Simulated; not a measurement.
This concerns the energy of one form of N over another. The value is E(A) − E(B), in meV per atom.

A: N (P6₃/mmc), 4 atoms in the cell; this is a cell whose start was taken from, or built on, an entry of a structure database, and that this text hasn't matched to a measured one, k-point mesh 12×12×6 on the run's own vectors.
```
CELL_PARAMETERS angstrom
      3.81693     0.00000     0.00000
     -1.90846     3.30556     0.00000
      0.00000     0.00000     7.41046
ATOMIC_POSITIONS crystal
  N  0.33333 0.66667 0.32436
  N  0.66667 0.33333 0.67564
  N  0.66667 0.33333 0.82436
  N  0.33333 0.66667 0.17564
```

B: N (Pa-3), 8 atoms in the cell, k-point mesh 6×6×6 on the run's own vectors.
```
CELL_PARAMETERS angstrom
      5.63819     0.00000     0.00000
      0.00000     5.63819     0.00000
      0.00000     0.00000     5.63819
ATOMIC_POSITIONS crystal
  N  0.05639 0.05639 0.05639
  N  0.94361 0.94361 0.94361
  N  0.44361 0.94361 0.55639
  N  0.55639 0.05639 0.44361
  N  0.55639 0.44361 0.94361
  N  0.44361 0.55639 0.05639
  N  0.94361 0.55639 0.44361
  N  0.05639 0.44361 0.55639
```

Computed with an electronic-structure code (plane waves, PAW), the program's default PAW set, cutoff 420 eV, 500 eV for r2SCAN. The structures are at rest with PBE+D3(BJ); other levels are single points on them. HSE06 runs on coarser k-point meshes, mended by the PBE difference between the two meshes. Neutral cells; Fermi-Dirac smearing of at most 0.05 eV in the solids, energies taken to zero width. The lattices are those relaxed with PBE+D3(BJ), so at other levels the solids can be strained, which adds to the spread. A dispersion term (D3(BJ), or D4 for r2SCAN) was computed beside these levels and is taken off wherever the name lacks it. No zero-point or thermal terms. The structures are the rest points that the relaxations reached, not proven lowest.

Estimate the value that PBE+D3(BJ) returns for this input.

8 meV/atom for A less B, so N (Pa-3) (B) lies lower.

What do the other levels give, and how wide is the spread?


```tsv
Level	value (meV/atom)	less PBE+D3(BJ)
PBE	5	-3
r2SCAN+D4	10	2
HSE06	5	-3
```

The levels shown span 5 meV/atom, from PBE (5) to r2SCAN+D4 (10).

The program is a code for electronic structure.
